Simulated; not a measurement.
A stack in vacuum: 4 layers of germanene, started at antiparallel, shifted by (1/3,2/3) (the lower atoms of each sheet over hollows of the sheet below; germanene a predicted or substrate-bound sheet, here free).

The numbers are results of PBE+D3(BJ) (plane waves to 420 eV, PAW), not measurements. Spin–orbit coupling is left out. Its k-point mesh 12×12×1, Fermi–Dirac width 0.05 eV. A dipole correction is on. The atoms were relaxed with the in-plane lattice constant held at 4.02 Å.

Problem. Predict its spacing.

Solution. 
| Quantity | Value |
|---|---|
| gap between facing atomic planes | 1.58, 1.36, 1.55 Å |
| step of the vacuum level across the stack (top less bottom) | 0.00 eV |
| bonding between the layers | chemical, by the short spacing; the sheets are no longer the free ones |
| work functions of the lower and upper faces | 4.08 and 4.08 eV |
